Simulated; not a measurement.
Take CsSnI3 in the cubic perovskite structure (space group Pm-3m, No. 221; a = 6.271 Å) as the base. Axes: x, y, z lie along the cube axes.

Level of theory: PBE/PAW, no spin-orbit coupling.

For the base:

* **Hole mass**: 0.048 mₑ (at R)

Modification: biaxial strain +1.80 %, plane normal [001], relaxed out of plane (Cartesian); in-plane vectors clamped, the third vector and the atoms free.

Question: What does the calculation give for the out-of-plane strain, hole mass and in-plane stress after the change?

Answer: The out-of-plane strain is -0.22 %; the hole mass becomes 0.061 mₑ out of plane, 0.064 mₑ in plane (at R) (base: 0.048 mₑ (at R)); the mean in-plane stress (compression positive) amounts to -0.6 GPa.

With I present, leaving out spin-orbit coupling can change the band edges. The levels and masses belong to the bands next to the band gap. Masses are band curvatures over ±0.01 Å⁻¹ around the edge. Whether these cells are dynamically stable was not tested. Many cubic perovskites are stable only at high temperature; tilts and polar distortions were not tested.
